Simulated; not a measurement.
Consider a 32-atom cell of (Mg,Zn)O started in the rock salt structure, site fractions Mg 0.625, Zn 0.375, short-range order -0.02 in the first shell of the mixed sites (0 is random, a negative value favours unlike neighbours), space group C2 at the end. Its start:

```yaml
crystal:
  lattice:
    - [-4.28090, 4.28090, 4.28104]
    - [4.28065, -4.28065, 4.28055]
    - [4.28104, 4.28079, -4.28080]
  atoms:
    - { symbol: Mg, position: [0.00011, 0.24984, 0.74992] }
    - { symbol: Mg, position: [0.00031, 0.50041, 0.50037] }
    - { symbol: Zn, position: [0.99961, 0.74961, 0.24922] }
    - { symbol: Zn, position: [0.25038, 0.00038, 0.75076] }
    - { symbol: Zn, position: [0.00062, 0.00042, 0.00104] }
    - { symbol: Mg, position: [0.25006, 0.24997, 0.50037] }
    - { symbol: Mg, position: [0.24993, 0.50019, 0.25008] }
    - { symbol: Mg, position: [0.49980, 0.75008, 0.74992] }
    - { symbol: Mg, position: [0.24983, 0.74983, 0.99964] }
    - { symbol: Zn, position: [0.50043, 0.00071, 0.49896] }
    - { symbol: Mg, position: [0.49996, 0.24996, 0.24992] }
    - { symbol: Mg, position: [0.75002, 0.50002, 0.75003] }
    - { symbol: Mg, position: [0.49980, 0.49981, 0.99964] }
    - { symbol: Zn, position: [0.74853, 0.74825, 0.49896] }
    - { symbol: Mg, position: [0.75014, 0.99989, 0.25008] }
    - { symbol: Zn, position: [0.75042, 0.25063, 0.00104] }
    - { symbol: O, position: [0.49666, 0.74666, 0.24333] }
    - { symbol: O, position: [0.49994, 0.99692, 0.00338] }
    - { symbol: O, position: [0.50001, 0.25664, 0.75010] }
    - { symbol: O, position: [0.74655, 0.49650, 0.24992] }
    - { symbol: O, position: [0.49670, 0.49661, 0.49977] }
    - { symbol: O, position: [0.74374, 0.74682, 0.99701] }
    - { symbol: O, position: [0.75005, 0.00005, 0.75011] }
    - { symbol: O, position: [0.00328, 0.25328, 0.25657] }
    - { symbol: O, position: [0.75307, 0.25316, 0.49977] }
    - { symbol: O, position: [0.00327, 0.50019, 0.99701] }
    - { symbol: O, position: [0.00009, 0.74346, 0.75010] }
    - { symbol: O, position: [0.25337, 0.00342, 0.24992] }
    - { symbol: O, position: [0.99997, 0.00625, 0.49984] }
    - { symbol: O, position: [0.25343, 0.25645, 0.00338] }
    - { symbol: O, position: [0.25001, 0.50001, 0.75001] }
    - { symbol: O, position: [0.24988, 0.74359, 0.49984] }
```

The mixing enthalpy is taken against the end members in the rock salt type (which need not be the stable form of ZnO), relaxed in the same cell and mesh.

The numbers are results of PBE (plane waves to 420 eV, PAW), not measurements. Spin–orbit coupling is left out; PBE gaps are too small against experiment. Its k-point mesh 3×3×3, Fermi–Dirac width 0.01 eV.

Task: Predict the alloy's volume, bond lengths, mixing enthalpy and gap.

Result: The volume per atom is 9.82 Å³ and the Mg–O bonds is 2.130 Å on average, from 2.116 to 2.146 (60). The O–Zn bonds comes out as 2.161 Å on average, from 2.139 to 2.174 (36) and the mixing enthalpy per site of the mixed sublattice is -8 meV. The departure of the mean lattice parameter from Vegard's line comes out as under 0.15 %, inside the noise of the relaxations and the PBE gap over the mesh and listed points off it comes out as 2.59 eV.
